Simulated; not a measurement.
TiO2 (P2₁/c, No. 14, 12 atoms in the cell; start mp-430; high-pressure phase), treated with PBEsol (PAW).

Settings: plane-wave cutoff 520 eV, 8×8×8 k mesh, Fermi–Dirac smearing 0.01 eV, no spin polarisation, scalar-relativistic PAW data made under PBE.

Cell (relaxed at this level):

```
TiO2
1.0
    4.78082     0.00000    -0.00841
    0.00000     4.86146     0.00000
   -0.86585     0.00000     4.92689
Ti O
4 8
Direct
  0.27864   0.44498   0.71362
  0.72136   0.55502   0.28638
  0.72136   0.94498   0.78638
  0.27864   0.05502   0.21362
  0.44375   0.74142   0.96943
  0.55625   0.25858   0.03057
  0.55625   0.24142   0.53057
  0.44375   0.75858   0.46943
  0.06521   0.32788   0.34667
  0.93479   0.67212   0.65333
  0.93479   0.82788   0.15333
  0.06521   0.17212   0.84667
```

Q: What does this level give for the band gap and direct gap at Γ?

A: 
- band gap = 2.25 eV (on the SCF k mesh)
- direct gap at Γ = 2.46 eV

Note: the relaxation could not lower the start's symmetry, so the cell can be a saddle point above a distorted one.

Cost on a shared machine: around 7 core-minutes (rough).

A start named mp-… is a Materials Project structure, which need not be a measured phase.

The program is a code for electronic structure.
